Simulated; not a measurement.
# Pressure series in TiO2

Consider TiO₂ in the rutile structure (space group P4_2/mnm, No. 136; a = 4.591 Å, c = 2.939 Å).

Cell and atoms are relaxed at each pressure.

Computed with PBEsol (plane waves to 420 eV, PAW, no spin-orbit coupling).

| P (GPa) | V (Å³/atom) |
|---|---|
| -2.00 | 10.421 |
| -1.00 | 10.372 |
| 3.00 | 10.192 |
| 7.00 | 10.029 |
| 15.00 | 9.743 |
| 29.99 | 9.304 |
| 50.00 | 8.844 |
| 74.99 | 8.392 |
| 99.99 | 8.028 |

A third-order Birch–Murnaghan fit to these points gives V₀ = 10.32 Å³/atom, B₀ = 230 GPa and B₀′ = 4.3. At pressure 100 GPa the volume is 77.8 % of V₀.

Between the base and pressure 15 GPa the gap moves from 1.87 eV to 1.93 eV, a mean slope of 3.8 meV/GPa.

Load acts through the strain it causes; cell and atoms are relaxed under it. No phonon test of stability was made. No other phases were tried under pressure. The final runs are not spin-polarised.

The program is a quantum-chemistry and plane-wave code.
